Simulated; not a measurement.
Consider the energy of one form of HfO2 over another. The value is E(A) − E(B), in meV per atom.

A: HfO2 (Pbca), 24 atoms in the cell; this is a cell whose start was taken from, or built on, an entry of a structure database, and that this text hasn't matched to a measured one, k-point mesh 7×7×4 on the run's own vectors.
```
CELL_PARAMETERS angstrom
     -5.10582     0.00000     0.00000
      0.00000     0.00000    -5.26910
      0.00000   -10.09475     0.00000
ATOMIC_POSITIONS crystal
  Hf 0.24607 0.53557 0.88432
  Hf 0.75393 0.46443 0.11568
  Hf 0.25393 0.03557 0.11568
  Hf 0.74607 0.96443 0.88432
  Hf 0.74607 0.46443 0.61568
  Hf 0.25393 0.53557 0.38432
  Hf 0.75393 0.96443 0.38432
  Hf 0.24607 0.03557 0.61568
  O  0.00246 0.73853 0.52249
  O  0.99754 0.26147 0.47751
  O  0.49754 0.23853 0.47751
  O  0.50246 0.76147 0.52249
  O  0.50246 0.26147 0.97751
  O  0.49754 0.73853 0.02249
  O  0.99754 0.76147 0.02249
  O  0.00246 0.23853 0.97751
  O  0.37525 0.37286 0.71093
  O  0.62475 0.62714 0.28907
  O  0.12475 0.87286 0.28907
  O  0.87525 0.12714 0.71093
  O  0.87525 0.62714 0.78907
  O  0.12475 0.37286 0.21093
  O  0.62475 0.12714 0.21093
  O  0.37525 0.87286 0.78907
```

B: HfO2 (P2₁/c), 12 atoms in the cell, k-point mesh 8×8×8 on the run's own vectors.
```
CELL_PARAMETERS angstrom
      5.16189     0.00000    -0.00526
      0.00000     5.21221     0.00000
     -0.89318     0.00000     5.27783
ATOMIC_POSITIONS crystal
  Hf 0.27574 0.45712 0.70839
  Hf 0.72426 0.54288 0.29161
  Hf 0.72426 0.95712 0.79161
  Hf 0.27574 0.04288 0.20839
  O  0.44918 0.74282 0.97664
  O  0.55082 0.25718 0.02336
  O  0.55082 0.24282 0.52336
  O  0.44918 0.75718 0.47664
  O  0.06709 0.32854 0.34853
  O  0.93291 0.67146 0.65147
  O  0.93291 0.82854 0.15147
  O  0.06709 0.17146 0.84853
```

Plane-wave PAW calculations with the program, its PAW set soft_1, cutoff 420 eV. The structures are at rest with PBE; other levels are single points on them. HSE06 runs on coarser k-point meshes, mended by the PBE difference between the two meshes. Neutral cells; Fermi-Dirac smearing of at most 0.05 eV in the solids, energies taken to zero width. The lattices are those relaxed with PBE, so at other levels the solids can be strained, which adds to the spread. Larger cells are relaxed from a start prepared with the learned potential CHGNet, on a coarser mesh till forces fall under 0.03 eV/Å, which some starts already meet. A dispersion term (D3(BJ), or D4 for r2SCAN) was computed beside these levels and is taken off wherever the name lacks it. Space groups of crystals are read within 0.01 Å. Nuclei at rest; no vibrational terms. The structures are the rest points that the relaxations reached, not proven lowest. Spin-orbit coupling is left out.

Problem. What is the computed value (PBE)?

Solution. 23 meV/atom for A less B, so HfO2 (P2₁/c) (B) lies lower.

Problem. How does the value move with the functional?

Solution. 
```csv
Functional,value (meV/atom),less PBE
HSE06,19,-4
```

The levels shown span only 4 meV/atom, too little to tell them apart.
